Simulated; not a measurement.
**LaAs: pressure series**

Consider LaAs in the rock salt structure (space group Fm-3m, No. 225; a = 6.201 Å; a model cell).

Cell and atoms are relaxed at each pressure.

All numbers come from Kohn–Sham DFT with the r2SCAN functional, run with PAW and 500 eV plane waves, without spin-orbit coupling.

**Question.** Only one of these keeps a band gap. Which?
A) pressure 18 GPa
B) pressure 9 GPa
C) pressure −2 GPa

**Answer.** C, pressure −2 GPa. Computed: pressure 18 GPa: zero; pressure 9 GPa: zero; pressure −2 GPa: 0.15 eV

Load acts through the strain it causes; cell and atoms are relaxed under it. Whether these cells are dynamically stable was not tested. No other phases were tried under pressure. All final runs are without spin polarisation. A zero or small gap of LaAs can be the functional's error rather than a property of the material.
